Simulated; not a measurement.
A periodic model of liquid or glassy (it is in mid-quench) Si₂₄O₄₈H₂: The frame is taken from the quench, at a set temperature of 2537 K (mean kinetic temperature of the ramp that ends there 2922 K), run with the CHGNet potential and a short-range wall. O atoms were pushed apart under 1.9 Å during the dynamics, to hinder bonds among them. The volume is set by the preparation, not predicted. It is a model cell: composition and starting density were chosen by hand, and all elements were melted together. Formal charges leave 2 electrons over. The stretch lasted under a few ps.

```xyz
74
Lattice="10.3178 0.0000 0.0000 0.0000 10.3178 0.0000 0.0000 0.0000 10.3178" Properties=species:S:1:pos:R:3 pbc="T T T"
Si     1.3916     5.6922     5.1855
Si     3.5395     1.0611     8.4562
Si     8.8643     4.0350     4.1619
Si     4.8245     9.0122     9.1717
Si     4.0529     5.9472     8.4994
Si     5.8815     8.8984     1.7061
Si     0.0690     5.4907     1.7983
Si     2.9464     0.8464     3.5913
Si     1.1269     1.9759     9.2577
Si     5.4105     0.4941     6.8589
Si     0.7793     8.2576     1.5581
Si     1.0763     6.8867     9.1211
Si     0.1707     0.0443     2.8131
Si     6.0786     3.4709     9.0343
Si     4.4243     5.9791     5.3179
Si     0.2995     3.5153     0.4286
Si     6.1424     7.2941     4.5080
Si     0.3755     9.2741     8.3861
Si     7.2686     2.5874     5.9782
Si     8.8848     6.6558     5.6911
Si     1.4517     2.9331     4.9438
Si     8.4232     8.4692     0.1041
Si    10.0144     0.7221     5.8367
Si     8.2224     5.9719     8.8818
O      0.7112     5.4577     3.5116
O      5.7689     5.6171     4.6921
O      1.3996     8.1709    10.3016
O      2.5022     6.1265     8.9335
O      3.7674     9.9075     3.8785
O      7.4682     7.2575    10.2047
O      6.2858     9.5891     8.0333
O      5.0978     1.5795     8.4847
O     10.1170     2.8254     9.0291
O      6.3796     1.1636     5.6996
O      8.7169     1.7181     6.4098
O      9.2460     9.1414     9.1330
O      8.2476     5.2063     4.9446
O      3.6384    10.1776     9.5841
O      7.7248     4.4462     9.0797
O      9.6473     0.1169     4.4090
O      8.8452     6.5580     7.2876
O      7.8089     2.8653     4.4921
O      3.0567     5.4700     4.6271
O      4.5643     7.5550     5.1936
O      6.7108     3.7934     7.0471
O      1.1429     7.9339     7.8184
O      1.0612     0.1757     9.0281
O      2.3599     2.3462     8.4713
O      4.9908     4.6838     9.3310
O      1.4227     1.1751     2.7197
O      5.4346     8.6076     0.2506
O      7.8650     8.9512     1.5530
O     10.0579     9.9396     7.0107
O     10.1681     3.1899     4.2963
O      1.4053     4.2100     5.9552
O      5.9388     7.6961     2.7464
O      1.2397     4.5847     0.9491
O     10.1131     6.0709     9.4253
O      9.8509     9.7069     1.5748
O      4.5529     7.4097     8.9482
O      5.8703     3.0790     0.2077
O      1.0463     2.0485     0.5398
O      3.9541    10.2344     7.0015
O      5.6225     0.2472     1.8498
O      4.2220     5.6016     6.7980
O      0.2748     6.8076     5.5012
O      9.9967     7.1413     1.4238
O      2.9944     2.3223     4.4464
O      0.7851     1.7975     5.8265
O      9.4426     4.2775     1.4060
O      1.1613     8.7182     2.8881
O      7.5816     7.5618     5.0229
H      4.8413     0.2894     2.4660
H      6.3303     2.2668     0.4341
```

These are PBE, scalar-relativistic without spin-orbit coupling (plane waves to 420 eV, PAW) values and carry that method's errors. Sampling: the zone centre alone; Fermi-Dirac width 0.1 eV; no spin polarisation.

**Question.** What static pressure (without the ions' kinetic part) does the frame have on this sampling and cutoff?

**Answer.** 1.42 GPa

**Question.** Give the DFT forces beside those of the CHGNet potential, and the mean absolute difference of the components.

**Answer.** 
| atom | Fx | Fy | Fz | Fx CHGNet | Fy CHGNet | Fz CHGNet |
|---|---|---|---|---|---|---|
| Si1 | 1.89 | -2.05 | -4.71 | 2.29 | -2.99 | -4.90 |
| Si2 | -0.29 | -0.97 | -0.53 | -0.33 | -0.74 | -0.18 |
| Si3 | 0.06 | -2.07 | -1.99 | 0.35 | -2.53 | -1.14 |
| Si4 | 1.91 | 0.13 | -1.99 | 2.24 | 0.09 | -1.85 |
| Si5 | 1.61 | -1.90 | -1.37 | 1.90 | -2.01 | -1.40 |
| Si6 | 4.84 | 2.48 | 0.84 | 4.58 | 2.42 | 0.36 |
| Si7 | 2.87 | 1.48 | 4.11 | 3.66 | 2.16 | 3.93 |
| Si8 | -2.33 | 2.56 | -0.27 | -2.71 | 2.49 | -0.35 |
| Si9 | -5.05 | -6.64 | 0.42 | -4.46 | -6.78 | 0.89 |
| Si10 | 5.12 | -1.19 | 3.05 | 5.37 | -1.30 | 3.29 |
| Si11 | -1.86 | 1.52 | -7.46 | -1.81 | 1.29 | -7.48 |
| Si12 | 3.94 | 2.01 | -0.52 | 3.84 | 2.28 | -0.52 |
| Si13 | 1.72 | -0.43 | 5.05 | 1.80 | -0.44 | 5.10 |
| Si14 | 1.38 | 4.00 | -4.43 | 1.19 | 4.10 | -4.75 |
| Si15 | -4.50 | -0.58 | 0.54 | -4.71 | -0.70 | 0.54 |
| Si16 | -4.30 | -3.45 | -2.24 | -3.71 | -3.70 | -1.65 |
| Si17 | -4.04 | -1.05 | -3.71 | -4.18 | -0.99 | -3.51 |
| Si18 | -1.93 | 0.63 | -3.37 | -1.77 | 0.59 | -3.36 |
| Si19 | 2.67 | -1.69 | 2.38 | 2.40 | -1.54 | 2.53 |
| Si20 | -0.82 | -1.39 | -0.90 | -0.78 | -1.31 | -0.85 |
| Si21 | -1.17 | 0.05 | -0.27 | -0.81 | 0.24 | 0.23 |
| Si22 | 0.82 | 2.88 | 1.43 | 1.41 | 2.81 | 1.29 |
| Si23 | -5.82 | 0.18 | 3.03 | -5.37 | 0.36 | 3.46 |
| Si24 | 2.06 | 0.57 | 0.13 | 2.07 | 0.52 | 0.05 |
| O25 | -0.73 | 0.36 | -2.35 | -1.42 | 0.12 | -2.51 |
| O26 | 4.10 | -0.44 | -2.62 | 4.13 | -0.69 | -2.72 |
| O27 | -0.15 | -1.12 | 1.24 | -0.31 | -1.12 | 1.49 |
| O28 | -0.85 | -1.81 | 0.16 | -0.88 | -1.92 | 0.27 |
| O29 | 0.42 | -0.05 | -0.25 | 0.18 | 0.46 | -0.54 |
| O30 | 1.04 | -4.96 | -4.35 | 1.39 | -5.43 | -4.69 |
| O31 | -4.00 | 0.74 | -0.29 | -4.14 | 0.58 | -0.26 |
| O32 | 0.90 | 2.14 | -2.32 | 0.71 | 2.23 | -2.51 |
| O33 | -0.24 | 2.80 | 1.34 | -0.15 | 3.11 | 1.44 |
| O34 | -2.87 | -0.38 | 1.70 | -2.93 | 0.15 | 1.62 |
| O35 | -0.80 | 0.24 | 0.25 | -0.76 | 0.08 | 0.41 |
| O36 | -1.99 | -2.08 | 2.92 | -2.18 | -2.25 | 3.27 |
| O37 | 1.50 | 4.32 | 2.59 | 2.07 | 4.14 | 2.00 |
| O38 | 0.38 | -0.72 | -0.73 | 0.29 | -0.95 | -0.81 |
| O39 | -0.47 | 1.28 | 0.74 | -0.40 | 1.37 | 0.71 |
| O40 | 1.44 | -1.04 | -4.73 | 1.43 | -1.06 | -4.92 |
| O41 | -2.14 | -0.58 | 2.53 | -2.44 | -0.62 | 2.64 |
| O42 | -2.00 | 0.71 | -2.00 | -2.36 | 0.85 | -2.16 |
| O43 | -2.68 | 1.21 | -0.20 | -3.01 | 1.48 | -0.20 |
| O44 | 2.66 | 3.62 | -0.65 | 2.70 | 3.93 | -0.84 |
| O45 | -0.77 | -3.43 | -0.32 | -0.74 | -3.96 | -0.30 |
| O46 | -0.81 | -0.05 | 1.44 | -1.01 | 0.02 | 1.45 |
| O47 | 2.45 | 5.08 | 1.47 | 2.50 | 5.23 | 1.48 |
| O48 | 6.65 | -0.81 | -2.60 | 6.46 | -0.84 | -2.76 |
| O49 | -2.66 | 3.02 | -3.13 | -2.98 | 3.28 | -3.52 |
| O50 | 0.72 | -1.83 | 2.06 | 1.10 | -2.16 | 2.37 |
| O51 | 0.02 | 0.17 | 1.03 | -0.09 | 0.49 | 1.39 |
| O52 | -4.13 | 0.31 | -1.33 | -4.02 | 0.63 | -0.74 |
| O53 | 0.75 | -0.64 | -1.23 | 0.76 | -0.50 | -1.66 |
| O54 | 3.18 | -0.70 | -1.44 | 3.27 | 0.08 | -1.99 |
| O55 | 0.06 | 1.78 | 0.33 | -0.08 | 1.79 | 0.37 |
| O56 | -0.44 | -0.70 | 3.50 | -0.47 | -0.42 | 3.39 |
| O57 | 5.00 | 4.94 | 0.89 | 4.91 | 5.12 | 0.26 |
| O58 | -3.69 | -1.56 | -0.16 | -3.78 | -1.50 | 0.06 |
| O59 | 1.50 | -0.10 | -3.24 | 1.46 | -0.05 | -3.50 |
| O60 | -0.15 | 0.31 | -2.17 | -0.23 | 0.52 | -2.30 |
| O61 | 1.02 | -2.43 | 2.80 | 1.08 | -2.57 | 3.34 |
| O62 | 0.85 | 0.74 | 1.74 | 0.48 | 0.68 | 1.62 |
| O63 | -3.38 | 1.63 | 0.48 | -3.31 | 1.86 | 0.45 |
| O64 | -0.36 | -1.59 | 1.01 | -0.32 | -1.76 | 1.09 |
| O65 | -0.65 | -0.55 | 6.77 | -0.66 | -0.56 | 7.17 |
| O66 | -1.80 | 0.69 | 0.76 | -1.89 | 0.79 | 0.51 |
| O67 | -1.66 | -4.44 | 0.98 | -1.95 | -5.19 | 0.68 |
| O68 | -1.57 | -0.01 | -0.24 | -2.19 | -0.09 | -0.59 |
| O69 | 4.49 | -0.45 | 1.35 | 4.46 | -0.83 | 1.34 |
| O70 | -3.94 | -2.27 | -0.46 | -4.39 | -2.28 | -0.23 |
| O71 | 3.14 | 2.90 | 7.15 | 3.00 | 3.07 | 6.90 |
| O72 | 3.31 | 1.15 | 1.40 | 3.58 | 1.16 | 1.51 |
| H73 | 0.49 | 0.32 | 0.02 | 0.44 | 0.02 | 0.14 |
| H74 | 0.13 | -0.79 | 0.94 | 0.25 | -0.82 | 0.63 |
(forces in eV/Å)
Mean absolute difference 0.211 eV/Å against an r.m.s. DFT component of 2.44 eV/Å.
